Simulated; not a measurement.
The parent structure is AlAs in the wurtzite structure (space group P6_3mc, No. 186; a = 4.003 Å, c = 6.581 Å; a model cell, its experimental status unchecked).

Calculations: PBEsol (plane waves to 420 eV, PAW, without spin-orbit coupling), earlier PAW set.

Base values:

The valence-band top at Γ comes out as 0.00, 0.00, -0.13 eV and the gap character comes out as indirect, Γ → L–M (20 % along). The band gap comes out as 1.64 eV and the volume per atom is 22.83 Å³.

One thing is altered: a hydrostatic pressure of 30 GPa.

Problem. How does this affect the valence-band top at Γ?

Solution. The valence-band top at Γ (three highest levels, from the VBM) goes from 0.00, 0.00, -0.13 eV to 0.00, 0.00, -0.31 eV.

Problem. Predict the new gap character.

Solution. The gap character goes from indirect, Γ → L–M (20 % along) to indirect, Γ → K.

Problem. What happens to the band gap?

Solution. The band gap drops by 0.343 eV, from 1.64 eV to 1.29 eV.

Problem. Estimate the effect on the volume per atom.

Solution. The volume per atom falls by 5.026 Å³ (22.83 Å³ → 17.81 Å³).

Load acts through the strain it causes; cell and atoms are relaxed under it. No phonon test of stability was made. No other phases were tried under pressure. This is not the structure that AlAs has at room temperature and ambient pressure.

The program is an electronic-structure code.
